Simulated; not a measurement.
A self-consistent single point of a (110) slab of Ta (cut from a parent of space group no. 229; 4 atoms in the cell) with the unnamed code.

Method: PBE, PAW files (plane waves; the unnamed code).

```yaml
crystal:
  lattice:
    - [2.87217, 0.00000, 0.00000]
    - [-3.82956, 2.70791, 0.00000]
    - [0.00000, 0.00000, 21.03530]
  atoms:
    - { symbol: Ta, position: [0.00000, 0.00000, 0.33277] }
    - { symbol: Ta, position: [0.00000, 0.50000, 0.44426] }
    - { symbol: Ta, position: [0.00000, 0.00000, 0.55574] }
    - { symbol: Ta, position: [0.00000, 0.50000, 0.66723] }
```

Reference input (self-consistent single point, DFT, PBE, plane waves, PAW files): basis.ecutwfc = 420 eV; kpoints.mp_grid.grid = 13 13 1; hamiltonian.xc = pbe; hamiltonian.pseudopotentials = {kind: paw} (the program's default PAW files); scf.occupations.method = gaussian; scf.occupations.width = 0.1 eV. This run's input differs from it in these lines:

Unnamed-code input:
```diff
@@ -13,3 +13,3 @@
 kpoints:
-  mp_grid: { grid: [13, 13, 1] }
+  mp_grid: { grid: [23, 23, 1] }
 hamiltonian:
```

Output, abridged:

```
SCF iter   1: F=—  HF=-39733.380322 eV  |F-HF|=—  |Δ(HF+E_count)|=         —  Δρ=4.43e-2  dr2=4.32e1  ethr=3.10e-3  ⟨swp⟩=8.0  Hψ=22526  notcnv=0
all-band conjugate gradients solve this SCF's bands
preconditioner: auto → LDOS
SCF iter   2: F=—  HF=-39731.257229 eV  |F-HF|=—  |Δ(HF+E_count)|=    2.12e0  Δρ=2.79e-2  dr2=1.83e1  ethr=3.10e-3  ⟨swp⟩=4.1  Hψ=11270  notcnv=0  defer=122
   [... lines left out ...]
SCF iter   6: F=—  HF=-39730.607786 eV  |F-HF|=—  |Δ(HF+E_count)|=   1.89e-4  Δρ=1.82e-4  dr2=2.91e-4  ethr=1.09e-5  ⟨swp⟩=1.2  Hψ=4676  notcnv=0  defer=98
SCF iter   7: F=—  HF=-39730.607803 eV  |F-HF|=—  |Δ(HF+E_count)|=   1.71e-5  Δρ=5.07e-5  dr2=6.44e-6  ethr=5.59e-7  ⟨swp⟩=2.0  Hψ=5296  notcnv=0  defer=98
SCF iter   8: F=—  HF=-39730.607783 eV  |F-HF|=—  |Δ(HF+E_count)|=   1.99e-5  Δρ=1.45e-5  dr2=1.42e-6  ethr=1.24e-8  ⟨swp⟩=3.0  Hψ=8863  notcnv=0  defer=98
SCF iter   9: F=-39730.607783 eV  HF=-39730.607783 eV  |F-HF|=3.38e-8  |Δ(HF+E_count)|=   1.62e-7  Δρ=3.31e-6  dr2=5.22e-8  ethr=1.92e-10  ⟨swp⟩=11.4  Hψ=26515  notcnv=0
SCF 1 converged in 9 iterations: F = -39730.607783 eV  dr2 = 5.22e-8
Free energy (F): -39730.607783 eV
Internal energy: -39730.581536 eV  (E = F + TS)
E sigma→0 (E₀):  -39730.594660 eV
Entropy (-TS):   -0.026247 eV (-6.562 meV/atom)
Fermi energy:    5.669251 eV
--- Forces (eV/Å), atoms counted from 1 ---
  atom   1  Ta    -0.00000000    -0.00000000     0.49134703
  atom   2  Ta     0.00000000    -0.00000000    -0.37133717
  atom   3  Ta    -0.00000000     0.00000000     0.37133717
  atom   4  Ta     0.00000000     0.00000000    -0.49134703
--- Stress (GPa, compression-positive) ---
       -4.043276       0.093733       0.000000
        0.093733      -3.976997      -0.000000
        0.000000       0.000000      -2.532318
  P = ⅓ Tr σ = -3.5175 GPa (-35.175 kbar)
  The stress holds the Pulay correction. Without it, at fixed plane waves, as pw.x and ABINIT print it: P = -3.5330 GPa
```

The run converged in 9 iterations. Against the reference run the free energy is nearly the same (within 1 meV/atom) and the largest force goes from 0.524 to 0.491 eV/Å.

The starting cell has typed, rounded lattice constants, without a prior relaxation at this level. The slab is cut from that crystal, and its faces are unrelaxed. Its lattice was rescaled by up to half a per cent. Spin-orbit coupling is off. Spin polarisation is off.
